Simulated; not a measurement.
InP with two functionals, biaxial strain −0.79 %, plane normal [001], relaxed out of plane

The reference is InP in the zinc blende structure (space group F-43m, No. 216; a = 5.960 Å). Axes: x, y, z lie along the cube axes.

(Cell as relaxed with PBE.)

Levels (PAW): PBE (420 eV, no spin-orbit coupling); r2SCAN (500 eV, spin-orbit coupling left out).

Each level relaxes its own structure.

| base | PBE | r2SCAN |
|---|---|---|
| volume per atom | 26.46 Å³ | 25.76 Å³ |
| lattice parameter a | 5.960 Å | 5.907 Å |
| band gap | 0.44 eV | 1.03 eV |

Now apply this change: compressive biaxial strain of 0.79 % in the plane normal to [001], as in epitaxy on a mismatched substrate; the out-of-plane cell vector and the atoms relax.

```tsv
quantity	PBE	r2SCAN
gap character	direct at Γ	[?]
volume per atom	26.26 Å³	[?]
band gap	0.46 eV	[?]
energy relative to the base (free energy F)	+0.9 meV/atom	[?]
```

Q: What does r2SCAN give?

A: 
- gap character, r2SCAN: direct at Γ
- volume per atom, r2SCAN: 25.57 Å³
- band gap, r2SCAN: 1.04 eV
- energy relative to the base (free energy F), r2SCAN: +0.9 meV/atom

PBE's volume per atom lies 0.684 Å³ above r2SCAN's (2.7 %); PBE's band gap lies 0.585 eV below r2SCAN's; the two agree on the gap character and energy relative to the base. Neither level is exact; r2SCAN is the comparison here, not a measurement.

No phonon test of stability was made. k-point labels follow each cell's own Brillouin zone.
